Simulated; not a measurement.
Start of a relaxation of corundum (0 0 1) on alpha quartz (0 0 1) (film strained to the substrate, started from cuts of the bulks and a machine-learned relaxation; slabs Si8O18 and Al12O18, which can lie off the formulas), prepared with a machine-learned potential:

```
CELL_PARAMETERS angstrom
      5.02113     0.00000    -0.06421
     -2.51056     4.34842    -0.07253
      3.15714    -2.57165    30.52915
ATOMIC_POSITIONS crystal
  Si 0.99177 0.38399 0.06479
  Si 0.38849 0.50770 0.18339
  Si 0.40204 0.97764 0.12190
  O  0.27432 0.30072 0.05616
  O  0.44677 0.78231 0.15573
  O  0.73781 0.19253 0.10096
  O  0.85398 0.29900 0.01694
  O  0.27444 0.18770 0.15129
  O  0.15439 0.74884 0.08450
  Si 0.87366 0.54630 0.24446
  Si 0.36235 0.67446 0.36771
  Si 0.34196 0.11030 0.30562
  O  0.12827 0.45923 0.22186
  O  0.43211 0.95865 0.34072
  O  0.62444 0.25783 0.27040
  O  0.70667 0.60591 0.20717
  O  0.27809 0.37493 0.33207
  O  0.03434 0.85409 0.27945
  Si 0.82148 0.67246 0.42808
  Si 0.31584 0.21220 0.48891
  O  0.06626 0.58704 0.40062
  O  0.49637 0.12471 0.52003
  O  0.53735 0.37020 0.44729
  O  0.67357 0.78391 0.39408
  O  0.23383 0.44389 0.52471
  O  0.99671 0.93274 0.46822
  Al 0.86454 0.91081 0.63211
  Al 0.54779 0.20242 0.57697
  Al 0.20337 0.57429 0.62041
  Al 0.52457 0.29226 0.69006
  O  0.55484 0.88795 0.59685
  O  0.19848 0.20944 0.59730
  O  0.50215 0.60701 0.66429
  O  0.19321 0.91084 0.66412
  O  0.89009 0.29909 0.66430
  O  0.87287 0.56370 0.59626
  Al 0.51148 0.36345 0.77791
  Al 0.18820 0.63912 0.70752
  Al 0.84734 0.01457 0.75965
  Al 0.17063 0.73927 0.82985
  O  0.21447 0.32792 0.73385
  O  0.82214 0.63121 0.73395
  O  0.14442 0.05027 0.80343
  O  0.84164 0.35453 0.80350
  O  0.53680 0.74675 0.80329
  O  0.51739 0.02365 0.73385
  Al 0.15983 0.81334 0.91655
  Al 0.83458 0.08749 0.84758
  Al 0.49339 0.47260 0.90684
  Al 0.82089 0.18540 0.96035
  O  0.85598 0.77304 0.87314
  O  0.46803 0.07992 0.87309
  O  0.81059 0.49900 0.94034
  O  0.48668 0.82383 0.94253
  O  0.16449 0.17337 0.94094
  O  0.16778 0.47126 0.87331
```

Level of theory: PBE (plane waves to 420 eV, PAW). Spin–orbit coupling is left out; the runs are not spin-polarised. Its k-point mesh 5×5×1, Fermi–Dirac width 0.05 eV.

Held fixed: cell quantities a, b, gamma; free forces relaxed under 0.04 eV/Å.

What does it relax into, and how much energy is released?

The energy falls by 1.843 eV, and the end has space group P1.

```
CELL_PARAMETERS angstrom
      5.02148     0.00203    -0.02461
     -2.51283     4.33529    -0.32861
      3.39570    -4.22750    30.42039
ATOMIC_POSITIONS crystal
  Si 0.93021 0.32322 0.06926
  Si 0.41126 0.57926 0.18847
  Si 0.35748 0.96177 0.12669
  O  0.20248 0.23100 0.06198
  O  0.46825 0.86015 0.16513
  O  0.62631 0.06440 0.09018
  O  0.87016 0.32921 0.01926
  O  0.29413 0.24928 0.15179
  O  0.03783 0.66512 0.10372
  Si 0.89535 0.62609 0.24959
  Si 0.40894 0.85210 0.37235
  Si 0.37783 0.24191 0.31074
  O  0.15032 0.53008 0.22673
  O  0.48937 0.13957 0.34863
  O  0.64219 0.34505 0.27336
  O  0.73226 0.67697 0.21191
  O  0.31829 0.53253 0.33468
  O  0.05668 0.95091 0.28755
  Si 0.90765 0.91984 0.43540
  Si 0.43659 0.42887 0.49351
  O  0.12448 0.79301 0.40611
  O  0.47797 0.16608 0.50742
  O  0.70470 0.66488 0.46602
  O  0.70641 0.95375 0.40182
  O  0.44182 0.68841 0.54329
  O  0.11095 0.27038 0.46707
  Al 0.82509 0.72250 0.62603
  Al 0.45379 0.08745 0.56037
  Al 0.09990 0.34648 0.61640
  Al 0.48011 0.14362 0.68392
  O  0.45313 0.58013 0.58321
  O  0.09914 0.98081 0.58770
  O  0.44759 0.44138 0.65681
  O  0.14505 0.73890 0.65763
  O  0.82783 0.11595 0.65789
  O  0.80208 0.34941 0.58941
  Al 0.49559 0.28266 0.77398
  Al 0.15657 0.51178 0.70331
  Al 0.82577 0.92132 0.75553
  Al 0.16801 0.69723 0.82733
  O  0.18609 0.21448 0.72860
  O  0.79309 0.51752 0.72862
  O  0.13471 0.98840 0.79998
  O  0.83292 0.29405 0.79992
  O  0.52649 0.68447 0.79995
  O  0.48744 0.91056 0.72955
  Al 0.17841 0.83066 0.91541
  Al 0.83661 0.05776 0.84516
  Al 0.51025 0.48384 0.90619
  Al 0.85061 0.23373 0.96097
  O  0.86581 0.76271 0.87115
  O  0.47880 0.07037 0.87105
  O  0.83802 0.53659 0.94078
  O  0.51430 0.86042 0.94054
  O  0.18918 0.21007 0.94007
  O  0.17370 0.45801 0.87110
```
